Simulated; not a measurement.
Start of a relaxation of MoP (0 0 1) on wurtzite AlN (0 0 1) (film strained to the substrate, started from cuts of the bulks and a machine-learned relaxation; slabs Al6N6 and Mo3P3, which can lie off the formulas), prepared with a machine-learned potential:

```yaml
crystal:
  lattice:
    - [3.13025, 0.00000, -0.10899]
    - [1.56513, 2.71088, -0.08951]
    - [-2.11991, -0.58321, 25.88079]
  atoms:
    - { symbol: Al, position: [0.23439, 0.16750, 0.03549] }
    - { symbol: Al, position: [0.61799, 0.60253, 0.13588] }
    - { symbol: N, position: [0.26853, 0.25998, 0.11443] }
    - { symbol: N, position: [0.66953, 0.64501, 0.21004] }
    - { symbol: Al, position: [0.35492, 0.32050, 0.23382] }
    - { symbol: Al, position: [0.76338, 0.68413, 0.33085] }
    - { symbol: N, position: [0.41124, 0.34339, 0.30729] }
    - { symbol: N, position: [0.82285, 0.69848, 0.40455] }
    - { symbol: Al, position: [0.50834, 0.37219, 0.42787] }
    - { symbol: Al, position: [0.92248, 0.72370, 0.52475] }
    - { symbol: N, position: [0.57069, 0.38370, 0.50142] }
    - { symbol: N, position: [0.98300, 0.73729, 0.59728] }
    - { symbol: Mo, position: [0.31834, 0.32324, 0.70141] }
    - { symbol: P, position: [0.48405, 0.70522, 0.63307] }
    - { symbol: Mo, position: [0.41862, 0.37957, 0.83071] }
    - { symbol: P, position: [0.70312, 0.68279, 0.76644] }
    - { symbol: Mo, position: [0.51685, 0.44254, 0.95913] }
    - { symbol: P, position: [0.80184, 0.74579, 0.89593] }
```

Calculation: PBE (plane waves to 420 eV, PAW). Scalar-relativistic, without spin–orbit coupling; the runs are not spin-polarised. Its k-point mesh 11×11×1, Fermi–Dirac width 0.05 eV.

Held fixed: cell quantities a, b, gamma; free forces relaxed under 0.04 eV/Å.

Question: What does it relax into, and how much energy is released?

Answer: The energy falls by 0.593 eV, and the end has space group P1.

```yaml
crystal:
  lattice:
    - [3.13134, 0.00077, -0.07122]
    - [1.56452, 2.71045, -0.11075]
    - [-1.80246, -0.96303, 26.05372]
  atoms:
    - { symbol: Al, position: [0.27515, 0.15776, 0.03789] }
    - { symbol: Al, position: [0.65189, 0.55150, 0.13460] }
    - { symbol: N, position: [0.30816, 0.20396, 0.11151] }
    - { symbol: N, position: [0.68466, 0.59721, 0.20789] }
    - { symbol: Al, position: [0.36201, 0.27867, 0.23148] }
    - { symbol: Al, position: [0.73888, 0.67233, 0.32833] }
    - { symbol: N, position: [0.39492, 0.32445, 0.30474] }
    - { symbol: N, position: [0.77187, 0.71798, 0.40159] }
    - { symbol: Al, position: [0.44929, 0.39943, 0.42520] }
    - { symbol: Al, position: [0.82692, 0.78958, 0.52169] }
    - { symbol: N, position: [0.48292, 0.44364, 0.49848] }
    - { symbol: N, position: [0.86804, 0.79681, 0.59420] }
    - { symbol: Mo, position: [0.44611, 0.29505, 0.70867] }
    - { symbol: P, position: [0.30961, 0.78216, 0.63566] }
    - { symbol: Mo, position: [0.51888, 0.36429, 0.83543] }
    - { symbol: P, position: [0.82504, 0.66010, 0.77141] }
    - { symbol: Mo, position: [0.57481, 0.44341, 0.96132] }
    - { symbol: P, position: [0.88095, 0.73922, 0.90030] }
```
